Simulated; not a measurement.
Take BeS in the zinc blende structure (space group F-43m, No. 216; a = 4.8686 Å) as the base. Axes: x, y, z lie along the cube axes.

Structures relaxed with r2SCAN, scalar-relativistic without spin-orbit coupling.

Base:

Simulated powder pattern, Cu Kα, λ = 1.54184 Å (kinematic, ideal powder, no thermal factors, no anomalous dispersion; the 14 strongest lines at most, above 2 %, up to 2θ = 90°):

```tsv
2θ (°)	I/Imax (%)	hkl
31.84	100	(111)
36.93	30	(200)
53.21	40	(220)
63.36	34	(311)
66.53	6.1	(222)
78.60	6.3	(400)
87.29	15	(331)
```

Perturbation: biaxial strain +2.50 %, plane normal [111], relaxed out of plane (Cartesian); in-plane vectors clamped, the third vector and the atoms free.

Problem. How do the reflections move or split?

Solution. 
Simulated powder pattern, Cu Kα, λ = 1.54184 Å (kinematic, ideal powder, no thermal factors, no anomalous dispersion; the 14 strongest lines at most, above 2 %, up to 2θ = 90°):

```
2θ (°)  d (Å)  I/Imax (%)       hkl
------  -----  ----------  --------
31.16   2.870         100     (111)
32.13   2.786          31  (1 -1 1)
36.42   2.467          40     (200)
51.82   1.764          27     (220)
53.10   1.725          25     (202)
61.71   1.503          11     (131)
62.29   1.491          23     (311)
63.43   1.466          10  (3 -1 1)
64.99   1.435         6.2     (222)
77.37   1.233         8.3     (400)
84.72   1.144         9.8     (331)
87.65   1.113         5.8     (420)
87.77   1.112         4.7  (3 -1 3)
89.68   1.093         5.5     (402)
```

The indices refer to the base's conventional cell; one index is shown for lines that coincide. The space group is now R3m (No. 160).

No phonon test of stability was made.
